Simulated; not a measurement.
## Response to strain in Ti

Consider Ti in the hcp (Mg type) structure (space group P6_3/mmc, No. 194; a = 2.936 Å, c = 4.640 Å; relaxed with 0.1 eV smearing). Axes: x lies along a and z along c of the hexagonal cell.

Strains are applied to the cell and any free atomic positions relax.

Method: plane-wave PAW DFT at the r2SCAN level (unnamed code 500 eV), without spin-orbit coupling.

Candidates:
(a) tensor shear ε_xz = +2.00 %
(b) tensor shear ε_xz = +0.57 %
(c) tensor shear ε_xz = +1.71 %

Notes on the quantities. energy relative to the base: free energy F.

### Question
Order them by energy relative to the base, lowest first.

### Answer
(b) tensor shear ε_xz = +0.57 % (+0.3 meV/atom), (c) tensor shear ε_xz = +1.71 % (+3.0 meV/atom), (a) tensor shear ε_xz = +2.00 % (+4.1 meV/atom)

Stability against distortions was not tested. The final runs are not spin-polarised.
